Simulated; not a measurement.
The reference is MoTe₂ in the 2H-MoS2 type structure (space group P6_3/mmc, No. 194; a = 3.4966 Å, c = 13.6958 Å; layered, stacked along the Cartesian z axis).

Level of theory: DFT with PBE-D3(BJ), PAW potentials and a 420 eV plane-wave cutoff, scalar-relativistic without spin-orbit coupling.

Free-standing slabs (3 atom(s) a layer) normal to the stacking axis with 15 Å of vacuum; in-plane cell relaxed.

One change was made to it. Results:

| quantity | base | after |
|---|---|---|
| gap character | – | direct at K |
| band gap | 0.60 eV | 1.19 eV |
| excess energy per area of both faces (slab less bulk energy over the cell's area: twice a surface energy) | – | 0.60 J/m² |

Q: Which of these changes matches the shifts?
A. 3 layers
B. 2 layers
C. 1 layer

A: C, 1 layer. For comparison, the band gap in the other runs: 3 layers gives 0.72 eV; 2 layers gives 0.83 eV.

Slab and bulk use different k-meshes, which limits the precision of the excess energy. Spin-orbit coupling, missing from the scalar runs, can matter with Te. No phonon test of stability was made. The D3 term's C6 switches between coordination references near this geometry, which can add small steps to energies. Labels are those of the standard path for the cell's own space group.
